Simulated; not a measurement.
Consider TeO2 (space group P2_12_12_1, No. 19).

```
TeO2
1.0
    4.29274     0.00000     0.00000
    0.00000     4.94157     0.00000
    0.00000     0.00000     8.56363
Te O
4 8
Direct
  0.86246   0.02820   0.10159
  0.63754   0.97180   0.60159
  0.36246   0.47180   0.89841
  0.13754   0.52820   0.39841
  0.27829   0.14049   0.04006
  0.22171   0.85951   0.54006
  0.77829   0.35951   0.95994
  0.72171   0.64049   0.45994
  0.68079   0.77107   0.78546
  0.81921   0.22893   0.28546
  0.18079   0.72893   0.21454
  0.31921   0.27107   0.71454
```

Computed with DFT with PBEsol, PAW potentials and a 420 eV plane-wave cutoff, without spin-orbit coupling.

For the base:

The width of the top valence band is 0.54 eV and the density is 5.84 g/cm³. The smallest direct gap comes out as 3.10 eV.

One thing is altered: a hydrostatic pressure of 0.7 GPa.

Estimate the effect on the width of the top valence band.

The width of the top valence band stays essentially unchanged (0.54 eV against 0.55 eV).

What happens to the density?

The density grows by 0.158 g/cm³, from 5.84 g/cm³ to 5.99 g/cm³.

How does this affect the smallest direct gap?

The smallest direct gap shrinks by 0.02 eV, from 3.10 eV to 3.08 eV.

Spin-orbit coupling, missing from the scalar runs, can matter with Te. Load acts through the strain it causes; cell and atoms are relaxed under it. Stability against distortions was not tested.
